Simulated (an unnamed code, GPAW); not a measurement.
An unnamed-code input for a self-consistent single point of BaCd₂ (Imma, 6 atoms in the cell) (DFT, PBEsol, plane waves, PAW files made with PBE):

Unnamed-code input:
```yaml
crystal:
  lattice:
    - [-2.548444, 4.033881, 4.166448]
    - [2.548444, -4.033881, 4.166448]
    - [2.548444, 4.033881, -4.166448]
  atoms:
    - { symbol: Ba, position: [0.701330, 0.451330, 0.250000] }
    - { symbol: Ba, position: [0.298670, 0.548670, 0.750000] }
    - { symbol: Cd, position: [0.726530, 0.164070, 0.562460] }
    - { symbol: Cd, position: [0.273470, 0.835930, 0.437540] }
    - { symbol: Cd, position: [0.101610, 0.164070, 0.937540] }
    - { symbol: Cd, position: [0.898390, 0.835930, 0.062460] }
basis:
  ecutwfc: 30.9 Ry
kpoints:
  mp_grid: { grid: [4, 4, 4] }
hamiltonian:
  xc: pbesol
  pseudopotentials: { paw: { folder: ./paw }, kind: paw }
scf:
  occupations: { method: fermi_dirac, width: 0.0073 Ry }
output:
  forces: true
  eigenvalues: true
  stress: true
```

### Question
Write the same calculation as an input for GPAW.

### Answer
One input that does it (others would too):

```python
from ase import Atoms
from ase.units import GPa
from gpaw import GPAW

atoms = Atoms(['Ba', 'Ba', 'Cd', 'Cd', 'Cd', 'Cd'],
              cell=[[-2.548444, 4.033881, 4.166448],
                    [2.548444, -4.033881, 4.166448],
                    [2.548444, 4.033881, -4.166448]],
              scaled_positions=[[0.701330, 0.451330, 0.250000],
                                [0.298670, 0.548670, 0.750000],
                                [0.726530, 0.164070, 0.562460],
                                [0.273470, 0.835930, 0.437540],
                                [0.101610, 0.164070, 0.937540],
                                [0.898390, 0.835930, 0.062460]],
              pbc=True)

calc = GPAW(mode={'name': 'pw', 'ecut': 600},
            xc='PBEsol',
            kpts={'size': (4, 4, 4), 'gamma': True},
            occupations={'name': 'fermi-dirac', 'width': 0.1},
            nbands=-10,
            symmetry={'symmorphic': False, 'tolerance': 0.0005},
            maxiter=100,
            txt='-')

atoms.calc = calc

energy = atoms.get_potential_energy()
print('Energy (eV):', round(energy, 6))
forces = atoms.get_forces()
print('Forces (eV/Ang):')
print(forces.round(5))
stress = atoms.get_stress()
print('Stress (GPa, Voigt):', (stress / GPa).round(4))
```

Basis, cutoffs, solver keys and any potentials are the target program's own. This input uses DFT PBEsol, plane waves, GPAW PAW datasets PBEsol (made by gpaw-setup). The width in Ry is rounded to four decimals.

The starting cell comes from a database of computed structures (which also holds hypothetical and non-ambient phases and stackings), without a prior relaxation at this level. Its lattice was rescaled by a random factor within 2.5 % of one. For this run, on top of that: lattice scaled by 0.98.
